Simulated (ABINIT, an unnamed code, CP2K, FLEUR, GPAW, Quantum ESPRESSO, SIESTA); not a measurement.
NaH2Pd3 (Cmmm, 6 atoms in the cell) computed with different codes at matched settings

Self-consistent single point, at a second geometry (lattice scaled by 0.98). First geometry:

```
CELL_PARAMETERS angstrom
      2.82657    -4.31030     0.00000
      2.82657     4.31030     0.00000
      0.00000     0.00000     2.81356
ATOMIC_POSITIONS crystal
  Na 0.50000 0.50000 0.00000
  H  0.21563 0.78437 0.00000
  H  0.78437 0.21563 0.00000
  Pd 0.00000 0.00000 0.00000
  Pd 0.50000 0.00000 0.50000
  Pd 0.00000 0.50000 0.50000
```

Shared settings, as the unnamed code writes them: kpoints.mp_grid.grid = 5 5 8; scf.occupations.method = fermi_dirac; scf.occupations.width = 0.1 eV. Potentials and cutoffs stand in the table.

```csv
code,model,ΔF from the first geometry (meV/atom),pressure (GPa),largest force (eV/Å),cutoff
SIESTA,"GGA PBEsol, numerical atomic orbitals DZP, PseudoDojo PBEsol standard norm-conserving potentials (rewritten from UPF to PSML)",-6.4,2.85,0.107,grid 350 Ry
unnamed code,"PBEsol, PAW files made with PBE",3.7,5.15,0.091,420 eV
Quantum ESPRESSO,"PBEsol, GBRV 1.5 ultrasoft (PBESOL) pseudopotentials",6.1,5.90,0.102,40 Ry
GPAW,"PBEsol, GPAW PAW datasets PBEsol (made by gpaw-setup)",6.6,6.00,0.105,850 eV
CP2K,"PBEsol, GPW, DZVP-MOLOPT-SR-GTH basis, GTH-PBE potentials (GTH_POTENTIALS)",8.0,6.45,0.094,grid 950 Ry
FLEUR,"PBEsol, all-electron FLAPW (FLEUR), scalar-relativistic valence",4.3,–,0.095,Kmax 4.7 1/bohr
ABINIT,"PBEsol, PAW (JTH v2.0 PBE PAW, files made for PBE)",4.2,5.10,0.085,30 Ha
```

A dash marks a value that a program does not give, or that is left out as unsure.

On the unnamed code's run: spin polarisation is off.

The spread over the programs that give each value: ΔF from the first geometry within 14.4 meV/atom; pressure within 3.60 GPa; largest force within 0.022 eV/Å.

SIESTA and CP2K use small atom-centred bases, whose incompleteness enters pressures, forces and empty levels differently from a plane-wave cutoff. FLEUR treats all electrons, but the usual bases taken here (sphere radii, linearisation, local orbitals, empty states) were not tested for convergence, so the values are no reference for the others. The unnamed code's pressure is given at a fixed set of plane waves, as the other plane-wave codes print theirs; with its correction for the finite basis it is 5.22 GPa. In the pressure, SIESTA (by 2.68) lies more than 1 GPa from the median of the plane-wave programs.

The starting cell comes from a database of computed structures (which also holds hypothetical and non-ambient phases and stackings), without a prior relaxation at this level. For this run, on top of that: lattice scaled by 0.98.

Keys are those of the unnamed code.
